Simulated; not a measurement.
A junction of GaP and ZnS (zinc blende or diamond type) with the (110) plane, the lattice of GaP, plain interfaces has a valence offset of -1.09 eV and a conduction offset of -0.32 eV (ZnS less GaP; cell of 7/7 layers).

Plane-wave PAW runs of the program at 420 eV without spin–orbit coupling: superlattices relaxed at PBE give the line-up of the potential, and HSE06 the edges of the strained bulks, on coarser meshes and at the points of PBE's edges. Conduction edges are the lowest valleys, and lattices are PBE's, which mostly lie over measured ones. Materials are held in the type named, stable or not, and perovskites are cubic and untilted by symmetry.

The pair is picked from cases where an offset moves by 0.05 eV or more; larger jumps than 0.2 eV per 1 % of strain, or 0.6 eV, are left out as doubtful line-ups.

Task: How do they change on going to the lattice of ZnS, all else kept?

Result: The valence offset moves by -0.10 eV to -1.19 eV, and the conduction offset moves by +0.20 eV to -0.12 eV.
